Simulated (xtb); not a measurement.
xtb 6.7.1, GFN2-xTB: Mn(MeCp)(CO)3 cation (C[c-]1cccc1.[O+]#[C-]->[Mn+](<-[C-]#[O+])<-[C-]#[O+]), charge +1, multiplicity 2, 20 atoms. The geometry is a generated start, not checked to be a minimum at this level.

- method: GFN2-xTB
- --acc: 1 (default)
- --etemp (K): 300 (default)
- detailed input (--input): none: ANC optimiser, Lindh (1995) Hessian, microcycle=20, maxdispl=1.0, hlow=0.01 (default)
- basis functions: 65
- valence electrons: 67

```xyz
20

Mn    -1.0179    -0.0749    -0.0068
C      2.0352     0.9676     1.0677
C      1.1524     0.1888     0.1341
C      0.6997     0.6198    -1.1429
C      0.0961    -0.4759    -1.8027
C      0.1745    -1.5998    -0.9398
C      0.8308    -1.1906     0.2452
H      2.7401     0.2988     1.5604
H      1.4612     1.4773     1.8416
H      2.5938     1.7214     0.5139
H      0.9225     1.5789    -1.5923
H     -0.2010    -0.4980    -2.8427
H     -0.0502    -2.6221    -1.2132
H      1.1674    -1.8477     1.0367
O     -1.6410    -0.7635     2.7718
C     -1.4421    -0.4885     1.6747
O     -3.5584    -1.0017    -1.1475
C     -2.5802    -0.6242    -0.6789
O     -1.8315     2.7203     0.3264
C     -1.5515     1.6141     0.1944
```

Charge 1 and multiplicity 2 are set for this test and not shown to be the ground state. GFN-xTB has no spin term: --uhf 1 sets the occupations alone.

The structure is relaxed from this start with --opt LEVEL for the levels crude, sloppy, loose, lax, normal, tight, vtight, extreme, once each. Up to the end of the extreme run atoms move by at most 0.90 Å along an axis.

Task: Choose the cheapest level whose final energy lies within 1 meV of that of extreme.

Result: tight: 41 cycles against 57, ending 0.18 meV above.

| level | cycles | energy above the extreme run (meV) | gradient norm (eV/Å) |
|---|---|---|---|
| crude | 5 | 41 | 0.29 |
| sloppy | 5 | 41 | 0.29 |
| loose | 7 | 39 | 0.13 |
| lax | 9 | 38 | 0.12 |
| normal | 11 | 38 | 0.036 |
| tight | 41 | 0.18 | 0.022 |
| vtight | 57 | under 0.01 | 0.0021 |
| extreme | 57 | — | 0.0021 |
